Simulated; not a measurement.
Band offset of GaAs/Al0.125Ga0.875As (0001) on GaAs by the potential line-up, from a (0001) superlattice of 6 layers of GaAs and 6 of Al0.125Ga0.875As (both in the wurtzite type), in-plane lattice that of GaAs; the cell holds Ga45As48Al3 (GaAs held in this type, which need not be the stable form; the alloy is one fixed pattern in a 16-atom cell, repeated, and so ordered). Offsets are the edge of Al0.125Ga0.875As less that of GaAs.

Levels used, each named beside its values: PBE (plane waves to 420 eV, PAW); HSE06 (plane waves to 420 eV, PAW). Geometries and values that name no level are of the first. No spin–orbit coupling; PBE gaps are too small against experiment. Its k-point mesh 5×5×1, Fermi–Dirac width 0.01 eV. HSE06 ran on meshes of its own (6×6×3, 3×3×3); its edges and gaps are taken over the mesh and over extra points off it, mostly where PBE has its edges.

| quantity (eV) | GaAs | Al0.125Ga0.875As |
|---|---|---|
| valence edge over the bulk's mean potential (HSE06) | 1.294 | 1.218 |
| conduction edge over the same (HSE06) | 2.304 | 2.382 |

In the superlattice the mean electrostatic potential energy in Al0.125Ga0.875As lies +0.016 eV against that in GaAs (PBE).

Problem. Work out the offsets.

Solution. Valence: 1.218 − (1.294) + (+0.016) = -0.060 eV. Conduction: 2.382 − (2.304) + (+0.016) = +0.094 eV.
